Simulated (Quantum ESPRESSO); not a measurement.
Converging the plane-wave cutoff: ZrO2 (I4mm, 3 atoms in the cell)

```xyz
3
Lattice="0.0000 2.5577 2.5577 2.5577 0.0000 2.5577 2.5577 2.5577 0.0000" Properties=species:S:1:pos:R:3 pbc="T T T"
Zr     0.0000     0.0000     0.0500
O      1.2789     1.2789     1.2789
O      3.8366     3.8366     3.8366
```

Method: PBE, PseudoDojo standard norm-conserving (PBE) pseudopotentials (plane waves; Quantum ESPRESSO 7.5).

Base settings: ecutwfc = 85 Ry; occupations = smearing; smearing = fermi-dirac; degauss = 0.000734986 Ry; potentials = {Zr: Zr.upf, O: O.upf}; K_POINTS = automatic 3 3 3 0 0 0; conv_thr = 1e-09 Ry; mixing_beta = 0.7.

The second cell is the first with its lattice scaled by 0.98.

The mesh stays at the base's, so the ladder's end is converged at best in this setting alone.

Only quantities that move along the ladder and can be compared are tabulated; the gap is left out on so coarse a mesh.

The count of work is k-points × plane waves × bands × iterations; it is no time. 

The starting cell has typed, rounded lattice constants, without a prior relaxation at this level. Its lattice was rescaled by up to half a per cent. One atom was moved a little off its site on purpose.

Steps (ecutwfc): 30 Ry; 34 Ry; 38 Ry; 42 Ry; 47 Ry; 51 Ry; 59 Ry; 68 Ry; 76 Ry; 85 Ry; 94 Ry; 102 Ry; 115 Ry; 128 Ry; 149 Ry; 170 Ry; 204 Ry.

Problem. What is the coarsest ecutwfc that holds the pressure within 0.5 GPa of the last step, with all finer ones?

Solution. 76 Ry, at 0.23 of the last step's count of work; the step before is off by 2.3 GPa.

Problem. What is the coarsest ecutwfc that holds the energy of the compressed cell less the first within 2 meV/atom of the last step, with all finer ones?

Solution. 51 Ry, at 0.13 of the last step's count of work; the step before is off by 39 meV/atom.

Problem. What is the coarsest ecutwfc that holds the free energy within 1 meV/atom of the last step, with all finer ones?

Solution. 85 Ry, at 0.22 of the last step's count of work; the step before is off by 2.4 meV/atom.

| ecutwfc | free energy less the last step's (meV/atom) | energy of the compressed cell less the first (meV/atom) | pressure (GPa) | largest difference of a force vector from the last step's (eV/Å) | count of work / last |
|---|---|---|---|---|---|
| 30 Ry | 5715.74 | -40.84 | -164.99 | 0.099 | 0.038 |
| 34 Ry | 3570.76 | 96.35 | -128.41 | 0.065 | 0.063 |
| 38 Ry | 2229.97 | 47.33 | -96.09 | 0.126 | 0.074 |
| 42 Ry | 1362.99 | -5.45 | -69.86 | 0.015 | 0.086 |
| 47 Ry | 672.59 | 69.78 | -42.88 | 0.038 | 0.11 |
| 51 Ry | 366.73 | 32.83 | -27.54 | 0.008 | 0.13 |
| 59 Ry | 96.06 | 31.71 | -9.87 | 0.006 | 0.13 |
| 68 Ry | 16.31 | 31.16 | -2.40 | 0.001 | 0.19 |
| 76 Ry | 2.41 | 31.23 | -0.51 | 0.000 | 0.23 |
| 85 Ry | 0.58 | 31.06 | -0.14 | 0.000 | 0.22 |
| 94 Ry | 0.47 | 31.09 | -0.10 | 0.000 | 0.31 |
| 102 Ry | 0.41 | 31.08 | -0.10 | 0.000 | 0.35 |
| 115 Ry | 0.33 | 31.08 | -0.10 | 0.000 | 0.42 |
| 128 Ry | 0.27 | 31.08 | -0.10 | 0.000 | 0.50 |
| 149 Ry | 0.18 | 31.08 | -0.10 | 0.000 | 0.63 |
| 170 Ry | 0.11 | 31.08 | -0.10 | 0.000 | 0.83 |
| 204 Ry | 0.00 | 31.07 | -0.10 | 0.000 | 1.0 |

The energy difference between the two cells stays within 1 meV/atom of the last step's from 59 Ry on, the total only from 85 Ry on: much of the error is common to both cells and cancels.

At the lowest cutoff the pressure lies 165 GPa under the last step's, the usual sign of Pulay stress in an incomplete plane-wave basis.
